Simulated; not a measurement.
Start of a relaxation of (AlP)11/(GaP)1 zinc blende (111) superlattice on GaAs:

```yaml
crystal:
  lattice:
    - [4.06308, 0.00000, 0.00000]
    - [-2.03154, 3.51873, 0.00000]
    - [0.00000, 0.00000, 36.97404]
  atoms:
    - { symbol: Al, position: [0.00000, 0.00000, 0.00000] }
    - { symbol: P, position: [0.00000, 0.00000, 0.06250] }
    - { symbol: Al, position: [0.33333, 0.66667, 0.08333] }
    - { symbol: P, position: [0.33333, 0.66667, 0.14583] }
    - { symbol: Al, position: [0.66667, 0.33333, 0.16667] }
    - { symbol: P, position: [0.66667, 0.33333, 0.22917] }
    - { symbol: Al, position: [0.00000, 0.00000, 0.25000] }
    - { symbol: P, position: [0.00000, 0.00000, 0.31250] }
    - { symbol: Al, position: [0.33333, 0.66667, 0.33333] }
    - { symbol: P, position: [0.33333, 0.66667, 0.39583] }
    - { symbol: Al, position: [0.66667, 0.33333, 0.41667] }
    - { symbol: P, position: [0.66667, 0.33333, 0.47917] }
    - { symbol: Al, position: [0.00000, 0.00000, 0.50000] }
    - { symbol: P, position: [0.00000, 0.00000, 0.56250] }
    - { symbol: Al, position: [0.33333, 0.66667, 0.58333] }
    - { symbol: P, position: [0.33333, 0.66667, 0.64583] }
    - { symbol: Al, position: [0.66667, 0.33333, 0.66667] }
    - { symbol: P, position: [0.66667, 0.33333, 0.72917] }
    - { symbol: Al, position: [0.00000, 0.00000, 0.75000] }
    - { symbol: P, position: [0.00000, 0.00000, 0.81250] }
    - { symbol: Al, position: [0.33333, 0.66667, 0.83333] }
    - { symbol: P, position: [0.33333, 0.66667, 0.89583] }
    - { symbol: Ga, position: [0.66667, 0.33333, 0.91667] }
    - { symbol: P, position: [0.66667, 0.33333, 0.97917] }
```

These are PBE (plane waves to 420 eV, PAW) values and carry that method's errors. No spin–orbit coupling. Its k-point mesh 9×9×1, Fermi–Dirac width 0.01 eV.

Held fixed: cell quantities a, b, angles; free forces relaxed under 0.02 eV/Å.

Q: What does it relax into, and how much energy is released?

A: The energy falls by 0.268 eV, and the end has space group P3m1, which the start had and the run cannot lower.

```yaml
crystal:
  lattice:
    - [4.06308, 0.00000, 0.00000]
    - [-2.03154, 3.51873, 0.00000]
    - [0.00000, 0.00000, 37.38494]
  atoms:
    - { symbol: Al, position: [0.00000, 0.00000, 0.99940] }
    - { symbol: P, position: [0.00000, 0.00000, 0.06329] }
    - { symbol: Al, position: [0.33333, 0.66667, 0.08275] }
    - { symbol: P, position: [0.33333, 0.66667, 0.14661] }
    - { symbol: Al, position: [0.66667, 0.33333, 0.16607] }
    - { symbol: P, position: [0.66667, 0.33333, 0.22992] }
    - { symbol: Al, position: [0.00000, 0.00000, 0.24937] }
    - { symbol: P, position: [0.00000, 0.00000, 0.31323] }
    - { symbol: Al, position: [0.33333, 0.66667, 0.33268] }
    - { symbol: P, position: [0.33333, 0.66667, 0.39654] }
    - { symbol: Al, position: [0.66667, 0.33333, 0.41599] }
    - { symbol: P, position: [0.66667, 0.33333, 0.47985] }
    - { symbol: Al, position: [0.00000, 0.00000, 0.49930] }
    - { symbol: P, position: [0.00000, 0.00000, 0.56316] }
    - { symbol: Al, position: [0.33333, 0.66667, 0.58261] }
    - { symbol: P, position: [0.33333, 0.66667, 0.64647] }
    - { symbol: Al, position: [0.66667, 0.33333, 0.66592] }
    - { symbol: P, position: [0.66667, 0.33333, 0.72978] }
    - { symbol: Al, position: [0.00000, 0.00000, 0.74924] }
    - { symbol: P, position: [0.00000, 0.00000, 0.81310] }
    - { symbol: Al, position: [0.33333, 0.66667, 0.83242] }
    - { symbol: P, position: [0.33333, 0.66667, 0.89612] }
    - { symbol: Ga, position: [0.66667, 0.33333, 0.91605] }
    - { symbol: P, position: [0.66667, 0.33333, 0.98013] }
```
